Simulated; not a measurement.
Start from BAs in the zinc blende structure (space group F-43m, No. 216; a = 4.783 Å).

Structures relaxed with DFT with r2SCAN, PAW potentials and a 500 eV plane-wave cutoff, scalar-relativistic without spin-orbit coupling, earlier PAW set.

Base:

Simulated powder pattern, Cu Kα, λ = 1.54184 Å (kinematic, ideal powder, no thermal factors, no anomalous dispersion; the 10 strongest lines at most, above 2 %, up to 2θ = 90°):

```
2θ (°)  I/Imax (%)    hkl
------  ----------  -----
32.42          100  (111)
37.61           40  (200)
54.25           40  (220)
64.64           40  (311)
67.89          9.5  (222)
80.30          6.3  (400)
89.28           17  (331)
```

Modification: full substitution B → Al; the structure is relaxed again.

Q: How do the reflections move or split?

A: 
Simulated powder pattern, Cu Kα, λ = 1.54184 Å (kinematic, ideal powder, no thermal factors, no anomalous dispersion; the 10 strongest lines at most, above 2 %, up to 2θ = 90°):

| 2θ (°) | d (Å) | I/Imax (%) | hkl |
|---|---|---|---|
| 27.21 | 3.277 | 100 | (111) |
| 31.52 | 2.838 | 19 | (200) |
| 45.18 | 2.007 | 60 | (220) |
| 53.54 | 1.712 | 45 | (311) |
| 56.13 | 1.639 | 4.9 | (222) |
| 65.81 | 1.419 | 9.6 | (400) |
| 72.60 | 1.302 | 18 | (331) |
| 74.80 | 1.269 | 6.3 | (420) |
| 83.42 | 1.159 | 20 | (422) |
| 89.77 | 1.092 | 14 | (511) |

The indices refer to each structure's own conventional cell; one index is shown for lines that coincide.

No phonon test of stability was made.
